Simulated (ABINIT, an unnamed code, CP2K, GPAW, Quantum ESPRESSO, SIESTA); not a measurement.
# One structure in several programs: SrAl2 (Imma, 6 atoms in the cell)

Self-consistent single point.

```xyz
6
Lattice="-2.4622 4.0568 4.0483 2.4622 -4.0568 4.0483 2.4622 4.0568 -4.0483" Properties=species:S:1:pos:R:3 pbc="T T T"
Sr     2.4622     2.0284     0.4075
Sr     0.0000     2.0284     3.6408
Al     2.4622    -0.5561     2.7477
Al     0.0000     4.6129     1.3006
Al     0.0000     0.5561     6.7961
Al     2.4622     3.5007    -2.7477
```

All programs got the same cell, k-point mesh and kind of occupations (in the unnamed code's words: kpoints.mp_grid.grid = 6 6 6; scf.occupations.method = gaussian; scf.occupations.width = 0.1 eV); potentials, basis and cutoffs are each program's usual ones.

| code | model | pressure (GPa) | largest force (eV/Å) | k-points | cutoff |
|---|---|---|---|---|---|
| ABINIT | LDA (PW92), norm-conserving pseudopotentials (PseudoDojo nc-sr-04 LDA standard) | -5.32 | 0.152 | 46 | 925 eV |
| SIESTA | LDA PW92, numerical atomic orbitals DZP, PseudoDojo LDA standard norm-conserving potentials (rewritten from UPF to PSML) | -0.61 | 0.128 | 132 | grid 300 Ry |
| GPAW | LDA (Perdew-Wang 92), GPAW PAW datasets LDA (gpaw-data 1.0.1) | -5.12 | 0.139 | 46 | 550 eV |
| CP2K | LDA (Pade form), GPW, DZVP-MOLOPT-SR-GTH basis, GTH-PADE potentials (GTH_POTENTIALS) | -5.15 | 0.151 | 112 | grid 500 Ry |
| Quantum ESPRESSO | LDA (PZ), GBRV 1.5 ultrasoft (LDA) pseudopotentials | -5.37 | 0.153 | 46 | 40 Ry |
| unnamed code | LDA (PW92), PAW files made with PBE | -5.25 | 0.150 | 46 | 420 eV |

Size of the force on each atom (eV/Å): Sizes of forces hide their directions.

```json
[
 {"code": "ABINIT", "Sr1": "0.152", "Sr2": "0.152", "Al3": "0.026", "Al4": "0.026", "Al5": "0.026", "Al6": "0.026"},
 {"code": "SIESTA", "Sr1": "0.128", "Sr2": "0.128", "Al3": "0.067", "Al4": "0.067", "Al5": "0.066", "Al6": "0.066"},
 {"code": "GPAW", "Sr1": "0.139", "Sr2": "0.139", "Al3": "0.023", "Al4": "0.023", "Al5": "0.023", "Al6": "0.023"},
 {"code": "CP2K", "Sr1": "0.151", "Sr2": "0.151", "Al3": "0.033", "Al4": "0.033", "Al5": "0.033", "Al6": "0.033"},
 {"code": "Quantum ESPRESSO", "Sr1": "0.153", "Sr2": "0.153", "Al3": "0.028", "Al4": "0.028", "Al5": "0.028", "Al6": "0.028"},
 {"code": "unnamed code", "Sr1": "0.150", "Sr2": "0.150", "Al3": "0.024", "Al4": "0.024", "Al5": "0.024", "Al6": "0.024"}
]
```

The spread over the programs that give each value: pressure within 4.76 GPa; largest force within 0.025 eV/Å.

The starting cell comes from a database of computed structures (which also holds hypothetical and non-ambient phases and stackings), without a prior relaxation at this level. Its lattice was rescaled by a random factor within 2.5 % of one. On the unnamed code's run: In the base run, with a pressure of about -5 GPa the cell is away from its equilibrium volume at this level.

Question: Why do the programs differ, and what cannot be compared?

Answer: Differences of this kind can come from the potentials, where these differ, and from what each basis and cutoff leave unconverged. The zero of total energies and Fermi levels follows the potentials and each program's conventions, so they are not compared here. SIESTA and CP2K use small atom-centred bases, whose incompleteness enters pressures, forces and empty levels differently from a plane-wave cutoff. The unnamed code's pressure is given at a fixed set of plane waves, as the other plane-wave codes print theirs. The same LDA comes in different parametrisations, which differ slightly. The programs reduce the same mesh by symmetry to different extents, which changes the work and not the result. In the pressure, SIESTA (by 4.68) lies more than 1 GPa from the median of the plane-wave programs. In the sizes of the forces, SIESTA also stands apart: 0.128 eV/Å on Sr and about 0.067 eV/Å on Al, against 0.139 to 0.153 and 0.023 to 0.028 eV/Å in the plane-wave programs.

Left out of this page: Elk and FLEUR (not drawn, or without a comparable value).

The unnamed code is a program for electronic structure.

Keys are those of the unnamed code.
